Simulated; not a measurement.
Subject: the energy of one form of CuF over another. The value is E(A) − E(B), in meV per atom.

A: CuF (P6₃/mmc), 4 atoms in the cell; this is a structure built by hand that this text hasn't matched to a measured one; metallic (partly filled levels) with PBE; spin state with PBE: run without spin, k-point mesh 12×12×8 on the run's own vectors.
```xyz
4
Lattice="3.5353 0.0000 0.0000 -1.7676 3.0616 0.0000 0.0000 0.0000 5.5211" Properties=species:S:1:pos:R:3 pbc="T T T"
Cu     0.0000     2.0411     1.3803
F      0.0000     2.0411     4.1408
Cu     1.7676     1.0205     4.1408
F      1.7676     1.0205     1.3803
```

B: CuF (wurtzite, P6₃mc), 4 atoms in the cell; the relaxation kept the wurtzite symmetry but took the cell far from ideal wurtzite, stretched along c and shrunk in the plane, so the Cu sites are no longer near tetrahedral; this is a structure built by hand that this text hasn't matched to a measured one; spin state with PBE: run without spin, k-point mesh 12×12×6 on the run's own vectors.
```xyz
4
Lattice="2.8642 0.0000 0.0000 -1.4321 2.4805 0.0000 0.0000 0.0000 6.8087" Properties=species:S:1:pos:R:3 pbc="T T T"
Cu     0.0000     1.6537    -0.3135
F      1.4321     0.8268     1.1646
Cu     1.4321     0.8268     3.0909
F      0.0000     1.6537     4.5689
```

Computed with an electronic-structure code (plane waves, PAW), the program's default PAW set, cutoff 420 eV. The structures are at rest with PBE; other levels are single points on them. HSE06 runs on coarser k-point meshes, mended by the PBE difference between the two meshes. Neutral cells; Fermi-Dirac smearing of at most 0.05 eV in the solids, energies taken to zero width. The lattices are those relaxed with PBE, so at other levels the solids can be strained, which adds to the spread. A dispersion term (D3(BJ), or D4 for r2SCAN) was computed beside these levels and is taken off wherever the name lacks it. No zero-point or thermal terms. No Hubbard U is applied. The state moves with the level: A is free of partly filled levels with HSE06 but metallic or partly filled with PBE.

### Question
Predict the value from HSE06.

### Answer
30 meV/atom for A less B, so CuF (wurtzite, P6₃mc) (B) lies lower.

### Question
How does the value move with the functional?

### Answer
```csv
Functional,value (meV/atom),less HSE06
PBE,109,79
```

The levels shown span 79 meV/atom, from HSE06 (30) to PBE (109).

The program is a first-principles code.
